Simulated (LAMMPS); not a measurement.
Simulation of a symmetric tilt boundary about [001] in Ni (fcc), boundary plane (310).

Level of theory: classical MD, pair style eam, the elements' _smf7.eam files (smf7), run in LAMMPS.

Σ5, energy 1.41 J/m² at 0 K; heated in steps, 60 ps sampled at each, free outer surfaces; steps at which the grains lost their order are left out.

| T (K) | disordered width (Å) | disordered share in the grains |
|---|---|---|
| 864 | 1.3 | 0.00 |
| 1210 | 2.1 | 0.00 |
| 1382 | 3.3 | 0.00 |
| 1555 | [?] | 0.00 |
| 1676 | [?] | 0.00 |

### Question
What belongs in the gaps?

### Answer

- 1676, disordered width (Å): 5.7
- 1555, disordered width (Å): 3.8
